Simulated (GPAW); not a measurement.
**Predicting one run from its neighbours: the energy of slabs against their depth, a (110) slab of CsCl (cut from a parent of space group no. 221; 6 atoms in the cell)**

```yaml
crystal:
  lattice:
    - [4.14060, 0.00000, 0.00000]
    - [0.00000, 5.85569, 0.00000]
    - [0.00000, 0.00000, 19.85571]
  atoms:
    - { symbol: Cs, position: [0.00000, 0.25000, 0.35254] }
    - { symbol: Cl, position: [0.50000, 0.75000, 0.35254] }
    - { symbol: Cs, position: [0.00000, 0.75000, 0.50000] }
    - { symbol: Cl, position: [0.50000, 0.25000, 0.50000] }
    - { symbol: Cs, position: [0.00000, 0.25000, 0.64746] }
    - { symbol: Cl, position: [0.50000, 0.75000, 0.64746] }
```
(The smallest cell of the table.)

Level of theory: PBE, GPAW PAW datasets PBE (gpaw-data 1.0.1) (plane waves; GPAW).

Base settings: mode = pw; ecut = 600 eV; xc = PBE; kpts = 3 2 1; mesh shift (steps) = 0 0 0; occupations.name = fermi-dirac; occupations.width = 0.02 eV; nbands = -10; convergence.forces = 0.001 eV/Å; symmetry.symmorphic = false.

The starting cell has typed, rounded lattice constants, without a prior relaxation at this level. The slab is cut from that crystal, and its faces are unrelaxed. Its lattice was rescaled by up to half a per cent. Spin polarisation is off, though cut faces can carry moments.

Deep slabs follow E = 2Aγ + N·e, so a straight line through E against N gives the surface energy without a separate bulk run; a round N·e is taken off to keep the numbers short. The area A is 24.246 Å².

```
atoms N  E − N·(-3.225 eV) (eV)
-------  ----------------------
6                        0.2810
8                        0.2395
10                       0.1999
12                       0.1601
14                            ?
16                       0.0808
20                       0.0016
```

Task: Fit the line to the 6 rows given and predict the withheld one.

Result: Means: x̄ = 12.000, ȳ = 0.16048. Σ(x − x̄)(y − ȳ) = -2.708 and Σ(x − x̄)² = 136.0, so b = -0.01991 and a = ȳ − b·x̄ = 0.39940; γ = a/2A = 0.132 J/m² (unrelaxed) and e = -3.2449 eV per atom. The largest residual of the fitted rows is 0.0011. At x = 14 the line gives 0.1207 eV. The run gave 0.1205 eV, a miss of 0.0002 eV. The table is a window of a longer ladder. The rows were chosen because the form fits them, the withheld one included, so this shows the method and is no test of the form.

Left out of this page: 1 run of the series outside the window shown, repeating another row's setting, or not comparable.
